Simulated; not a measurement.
**SrMg: pressure series**

The parent structure is SrMg in the CsCl type structure (space group Pm-3m, No. 221; a = 4.197 Å).

Cell and atoms are relaxed at each pressure.

Method: r2SCAN (PAW, spin-orbit coupling left out).

Notes on the quantities. enthalpy: H = E + PV relative to the base's energy.

| change | volume per atom | enthalpy |
|---|---|---|
| base | 36.97 Å³ | – |
| pressure −2 GPa | 41.76 Å³ | -0.49 eV/atom |
| pressure −1 GPa | 39.01 Å³ | -0.24 eV/atom |
| pressure 1.8 GPa | 34.25 Å³ | +0.40 eV/atom |
| pressure 4.2 GPa | 31.67 Å³ | +0.89 eV/atom |
| pressure 9 GPa | 28.21 Å³ | +1.78 eV/atom |
| pressure 18 GPa | 24.28 Å³ | +3.25 eV/atom |
| pressure 30 GPa | 21.20 Å³ | +4.94 eV/atom |
| pressure 45 GPa | 18.72 Å³ | +6.80 eV/atom |
| pressure 60 GPa | … | +8.47 eV/atom |

What belongs in the blanks?


- pressure 60 GPa, volume per atom: 16.92 Å³

Load acts through the strain it causes; cell and atoms are relaxed under it. Stability against distortions was not tested. No other phases were tried under pressure.
